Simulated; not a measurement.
The parent structure is GaN in the zinc blende structure (space group F-43m, No. 216; a = 4.5488 Å). Axes: x, y, z lie along the cube axes.

(Cell as relaxed with PBE.)

Levels (PAW, earlier PAW set): PBE (420 eV, no spin-orbit coupling); r2SCAN (500 eV, no spin-orbit coupling).

Each level relaxes its own structure.

| base | PBE | r2SCAN |
|---|---|---|
| volume per atom | 11.77 Å³ | 11.38 Å³ |
| lattice parameter a | 8.596 bohr | 8.500 bohr |
| band gap | 1.54 eV | 2.17 eV |

One thing is altered: the cell is compressed by 4.17 % along y with no lateral relaxation, atoms relaxed at fixed cell.

| quantity | PBE | r2SCAN |
|---|---|---|
| band gap | 1.69 eV | … |
| hole mass | 0.16 mₑ along y, 0.85 mₑ across (at Γ) | … |
| pressure (mean of the normal stresses, compression positive) | 7.91 GPa | … |
| shift of the gap caused by the change | +0.15 eV | … |

What does r2SCAN give?


- band gap, r2SCAN: 2.33 eV
- hole mass, r2SCAN: 0.19 mₑ along y, 0.81 mₑ across (at Γ)
- pressure (mean of the normal stresses, compression positive), r2SCAN: 8.98 GPa
- shift of the gap caused by the change, r2SCAN: +0.16 eV

PBE's band gap lies 0.64 eV below r2SCAN's; PBE's pressure lies 1.077 GPa below r2SCAN's. Neither level is exact; r2SCAN is the comparison here, not a measurement.

The cells carry an imposed strain or load. Effective masses come from finite differences of ±0.01 Å⁻¹. Stability against distortions was not tested. This is not the structure that GaN has at room temperature and ambient pressure.
